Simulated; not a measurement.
MgO2H2 (P-3m1, No. 164) was calculated with Hartree–Fock (PAW).

Run with plane-wave cutoff 460 eV, 9×9×6 k mesh (along the axes of the cell as run), Fermi–Dirac smearing 0.01 eV, scalar-relativistic PAW data made under PBE.

Computed at the level's own relaxed cell.

```
MgH2O2
1.0
    1.57131    -2.72158     0.00000
    1.57131     2.72158     0.00000
    0.00000     0.00000     5.30151
Mg H O
1 2 2
Cartesian
  0.00000   0.00000   0.00000
  1.57131   0.90719   1.96939
  1.57131  -0.90719   3.33212
  1.57131   0.90719   1.03499
  1.57131  -0.90719   4.26652
```

### Question
List the 11 lowest band energies at Γ above −25 eV (eV, relative to the valence band maximum), grouping those that round alike.

### Answer
At Γ: -23.75, -22.78, -7.48, -3.88, -0.77 (×2), 0.00 (×2), 14.28, 19.56, 23.05.

Note: the cell is over a tenth larger than the published one (another phase or state, or a fault of the published cell, is possible); the run warned that its exchange threshold was loose for the stress.
